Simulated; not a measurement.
```
CELL_PARAMETERS angstrom
     -0.01236     1.80641     1.80641
      1.80641    -0.01236     1.80641
      1.80641     1.80641    -0.01236
ATOMIC_POSITIONS crystal
  B  0.99992 0.99992 0.99992
  N  0.25008 0.25008 0.25008
```

Level of theory: PBE, rigid bands (plane waves, PAW, scalar-relativistic). Condition of this run: biaxial stress in (111) of -9 GPa (compression positive) (the target of the relaxation). How the cell was made: cell and atoms relaxed with PBEsol, then loaded as said.

Q: What conductivity effective mass do dilute holes have at 300 K, taken from the conductivity averaged over directions?

A: 0.68 mₑ. This is an average: under this load the holes' mass along [111] differs strongly from that in the (111) plane.

Q: What conductivity effective mass do dilute electrons have at 300 K, averaged in the same way?

A: 0.39 mₑ.

Q: And the band gap?

A: 4.43 eV at this level; semilocal functionals usually fall short of the measured gap.

Rigid bands, one relaxation time for all states, no polarons. Spin-orbit coupling is left out. Geometry: cell and atoms relaxed with PBEsol.
